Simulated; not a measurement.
**A computed series for SiC: response to strain**

The parent structure is SiC (space group P6_3mc, No. 186; a = 3.078 Å, c = 10.076 Å). Axes: x lies along a and z along c of the hexagonal cell.

Strains are applied to the cell and any free atomic positions relax.

Computed with DFT with PBEsol, PAW potentials and a 420 eV plane-wave cutoff, spin-orbit coupling left out.

Candidates:
(a) uniaxial strain ε_zz = +1.50 %
(b) uniaxial strain ε_zz = +0.75 %
(c) uniaxial strain ε_zz = +3.00 %
(d) uniaxial strain ε_zz = +2.25 %

Notes on the quantities. energy relative to the base: free energy F.

Task: Order them by energy relative to the base, highest first.

Result: (c) uniaxial strain ε_zz = +3.00 % (+15 meV/atom), (d) uniaxial strain ε_zz = +2.25 % (+8.6 meV/atom), (a) uniaxial strain ε_zz = +1.50 % (+3.9 meV/atom), (b) uniaxial strain ε_zz = +0.75 % (+1.0 meV/atom)

Stability against distortions was not tested.
